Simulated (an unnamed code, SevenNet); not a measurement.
For K₂PdBr₄ (P4/mmm, No. 123; start mp-27138), the machine-learned potential SevenNet-l3i5 (trained on PBE and PBE+U data) gives:

```
Item                   Value
-------------------  -------
lattice constant a   7.583 Å
lattice parameter c  4.410 Å
```

Q: What does PBEsol (unnamed code, PAW) give for the same quantities?

A: 
- lattice constant a: 7.341 Å (falls by 3.2 %)
- lattice parameter c: 4.296 Å (decreases by 2.6 %)

Changes are worked out from the printed values.

Unless a cell is named, each level is at its own relaxed cell (SevenNet-l3i5 36.23, PBEsol 33.07 Å³/atom).

Caveats: the relaxation could not lower the start's symmetry, so the cell can be a saddle point above a distorted one (SevenNet-l3i5, PBEsol). The unnamed code's density-functional and Hartree–Fock values are scalar-relativistic unless marked +SOC, with PAW data made under PBE.

A start named mp-… is a Materials Project structure, which can be a computed phase never made.
